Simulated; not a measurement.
Take CdTe in the zinc blende structure (space group F-43m, No. 216; a = 6.489 Å) as the base.

It is then changed as follows: cell and atoms relaxed at a pressure of 3 GPa.

Levels (PAW): PBEsol (420 eV, without spin-orbit coupling); r2SCAN (500 eV, no spin-orbit coupling); HSE06 (420 eV, scalar-relativistic without spin-orbit coupling).

One geometry, relaxed with PBEsol, under each level:

Notes on the quantities. hole mass: degenerate bands, along [100].

| level | band gap | lowest conduction level above the VBM at special points | electron mass | hole mass | pressure |
|---|---|---|---|---|---|
| PBEsol | 0.83 eV | Γ 0.83 eV; L 1.79 eV; X 2.37 eV; U 2.77 eV | 0.066 mₑ (at Γ) | 0.067, 0.46, 0.46 mₑ (at Γ) | 30.0 kbar |
| r2SCAN | ___ | ___ | ___ | ___ | ___ |
| HSE06 | 1.84 eV | Γ 1.84 eV; L 2.72 eV; X 3.15 eV | – | – | – |

### Question
Give the withheld r2SCAN results.

### Answer

- r2SCAN, band gap: 1.47 eV
- r2SCAN, lowest conduction level above the VBM at special points: Γ 1.47 eV; L 2.31 eV; X 2.76 eV; U 3.18 eV
- r2SCAN, electron mass: 0.10 mₑ (at Γ)
- r2SCAN, hole mass: 0.10, 0.47, 0.47 mₑ (at Γ)
- r2SCAN, pressure: 47.1 kbar

Single points use the geometry relaxed with PBEsol. Their cutoffs differ, which shifts pressures a little. With Te present, leaving out spin-orbit coupling can change the band edges. Load acts through the strain it causes; cell and atoms are relaxed under it. Effective masses come from finite differences of ±0.01 Å⁻¹. No phonon test of stability was made. Tetrahedral semiconductors of this kind turn to denser phases somewhere between about 1 and 50 GPa; those were not computed, so compressed cells here can lie past the real transition.
